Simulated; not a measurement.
# Yb, pressure series

Take Yb in the fcc (Cu type) structure (space group Fm-3m, No. 225; a = 5.067 Å) as the base.

Cell and atoms are relaxed at each pressure.

Computed with PBEsol (PAW, scalar-relativistic without spin-orbit coupling), earlier PAW set.

```
pressure (GPa)  volume per atom (Å³/atom)
--------------  -------------------------
-2                                 36.491
-1                                 34.260
0                                  32.519
1.8                                30.150
4.2                                27.882
9                                  24.829
18                                 21.422
45                                      ?
60                                 15.473
```

Fit the third-order Birch–Murnaghan form P(V) = (3B₀/2)[(V₀/V)^(7/3) − (V₀/V)^(5/3)]·[1 + (3/4)(B₀′ − 4)((V₀/V)^(2/3) − 1)] (squares taken in P) to the rows shown and predict the withheld row.

Least squares on the printed values gives V₀ = 32.498 Å³/atom, B₀ = 19.7 GPa, B₀′ = 3.8; this predicts 16.873 Å³/atom, and the run gives 16.826 Å³/atom, 0.047 lower.

The state of the 4f shell was not checked for lower solutions. Load acts through the strain it causes; cell and atoms are relaxed under it. Whether these cells are dynamically stable was not tested. No other phases were tried under pressure. Seeded moments were not kept for the base. The final runs are not spin-polarised.
